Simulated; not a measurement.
```xyz
32
Lattice="6.2307 -0.0080 -0.0097 -3.1223 5.3847 0.0030 -0.0159 -0.0035 10.1554" Properties=species:S:1:pos:R:3 pbc="T T T"
Si     0.0035     1.8008    -0.1116
Al    -0.0013     1.7974     5.1178
Si    -1.5653     4.4762    -0.0079
Al    -1.5635     4.4817     5.1139
Si     3.1075     1.8027    -0.0589
Si     3.1210     1.7959     5.0960
Si     1.5557     4.4713    -0.0334
Si     1.5407     4.4791     5.0860
Si     1.5744     0.8798     2.5497
Al     1.5542     0.8816     7.6113
Si     0.0124     3.6171     2.5784
Si    -0.0515     3.5945     7.5688
Si     4.6619     0.8583     2.5674
Si     4.6369     0.9009     7.5206
Si     3.0963     3.6019     2.5678
Al     3.1095     3.5713     7.5659
N     -0.0049     1.8080     1.9701
C     -0.0571     1.8197     7.0545
C     -1.5517     4.4668     1.9594
C     -1.5202     4.4607     7.0161
N      3.1265     1.7851     1.9288
C      3.1359     1.7455     6.9014
C      1.5465     4.4801     1.8921
C      1.4758     4.4982     6.9404
N      1.6073     0.9478     4.3144
C      1.5449     0.8957     9.7126
N      0.0553     3.6055     4.3499
C     -0.0186     3.5909     9.5663
C      4.6027     0.8598     4.3731
C      4.6431     0.8882     9.5572
C      3.0244     3.5380     4.3907
C      3.0930     3.5740     9.6451
```

The mixing enthalpy is taken against the end members in the wurtzite type (which need not be the stable form of CSi), relaxed in the same cell and mesh.

Levels used, each named beside its values: PBE (plane waves to 420 eV, PAW); HSE06 (plane waves to 420 eV, PAW). Geometries and values that name no level are of the first. No spin–orbit coupling; PBE gaps are too small against experiment. Its k-point mesh 4×4×2, Fermi–Dirac width 0.01 eV. HSE06 ran on meshes of its own (3×3×2); its edges and gaps are taken over the mesh and over extra points off it, mostly where PBE has its edges.

### Question
Give the composition and order of this alloy cell, and its volume, bond lengths, mixing enthalpy and gap.

### Answer
A 32-atom cell of (Al,Si)(N,C) started in the wurtzite structure, site fractions Al 0.250, Si 0.750, N 0.250, C 0.750, short-range order +0.06 among the nearest mixed sites of the first mixed sublattice (0 is random, a negative value favours unlike neighbours), space group P1 at the end.
- volume per atom: 10.64 Å³
- C–Si bonds (within 1.22 times the sum of covalent radii): 1.877 Å on average, from 1.792 to 2.037 (36)
- N–Si bonds (within 1.22 times the sum of covalent radii): 1.906 Å on average, from 1.766 to 2.082 (12)
- Al–C bonds (within 1.22 times the sum of covalent radii): 1.973 Å on average, from 1.903 to 2.101 (12)
- Al–N bonds (within 1.22 times the sum of covalent radii): 1.991 Å on average, from 1.965 to 2.015 (4)
- mixing enthalpy per site of the first mixed sublattice: 382 meV
- departure of the mean lattice parameter from Vegard's line: +0.3 %
- PBE gap over the mesh and listed points off it: 0.25 eV
- HSE06 gap (3×3×2 mesh): 1.11 eV
